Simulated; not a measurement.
GaP, response to strain

Consider GaP in the zinc blende structure (space group F-43m, No. 216).

```yaml
crystal:
  lattice:
    - [0.00000, 2.75302, 2.75302]
    - [2.75302, 0.00000, 2.75302]
    - [2.75302, 2.75302, 0.00000]
  atoms:
    - { symbol: P, position: [0.75000, 0.75000, 0.75000] }
    - { symbol: Ga, position: [0.00000, 0.00000, 0.00000] }
```

Cartesian axes are those of the cell as printed.

Strains are applied to the cell and any free atomic positions relax; under biaxial strain the out-of-plane vector relaxes too.

Computed with plane-wave PAW DFT at the PBE level (unnamed code 420 eV), no SOC.

Notes on the quantities. energy relative to the base: free energy F.

| variant | gap character | energy relative to the base | band gap | electron mass |
|---|---|---|---|---|
| base | direct at Γ | 0 meV/atom | 1.58 eV | 0.10 mₑ (at Γ) |
| biaxial strain −2.56 %, plane normal [001], relaxed out of plane | indirect, Γ → Γ–X (87 % along) | +12 meV/atom | 1.37 eV | 0.99 mₑ along k, 0.23 mₑ across (off the special points) |
| isotropic strain −0.93 % | indirect, Γ → Γ–X (87 % along) | (withheld) | (withheld) | 1.1 mₑ along k, 0.23 mₑ across (off the special points) |
| isotropic strain +1.35 % | direct at Γ | +7.8 meV/atom | 1.25 eV | 0.083 mₑ (at Γ) |

Problem. Complete the table.

Solution. 
- isotropic strain −0.93 %, energy relative to the base: +4.0 meV/atom
- isotropic strain −0.93 %, band gap: 1.60 eV

Masses are band curvatures over ±0.01 Å⁻¹ around the edge. Along k means along the line from Γ to the band edge. Stability against distortions was not tested. The real GaP has an indirect gap at ambient pressure; PBE orders its close-lying valleys differently. k-point labels follow each cell's own Brillouin zone.
